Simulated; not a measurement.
ZnO, response to strain

Base system: ZnO in the wurtzite structure (space group P6_3mc, No. 186; a = 3.280 Å, c = 5.293 Å). Axes: x lies along a and z along c of the hexagonal cell.

Strains are applied to the cell and any free atomic positions relax; under biaxial strain the out-of-plane vector relaxes too; under stress the whole cell relaxes.

The values are results of PBE, PAW, 420 eV (scalar-relativistic without spin-orbit coupling), not measurements.

Notes on the quantities. pressure: mean of the normal stresses, compression positive.

```csv
case,band gap,width of the top valence band,pressure
base,0.74 eV,1.71 eV,0.00 GPa
"biaxial strain −2.17 %, plane normal [001], relaxed out of plane",0.71 eV,1.77 eV,3.14 GPa
"biaxial strain +2.57 %, plane normal [001], relaxed out of plane",0.75 eV,1.65 eV,-3.38 GPa
"biaxial strain +3.58 %, plane normal [001], relaxed out of plane",0.75 eV,1.61 eV,-4.54 GPa
isotropic strain −1.02 %,0.79 eV,1.78 eV,4.24 GPa
isotropic strain −0.28 %,0.76 eV,1.73 eV,1.11 GPa
isotropic strain +1.20 %,0.69 eV,1.63 eV,-4.26 GPa
uniaxial strain ε_yy = +3.63 %,0.66 eV,–,-4.35 GPa
"uniaxial stress, 0.5 GPa compression along z",0.75 eV,1.70 eV,–
tensor shear ε_xz = +1.96 %,0.72 eV,–,-0.04 GPa
```

Beyond what the load breaks, stability against distortions was not tested.
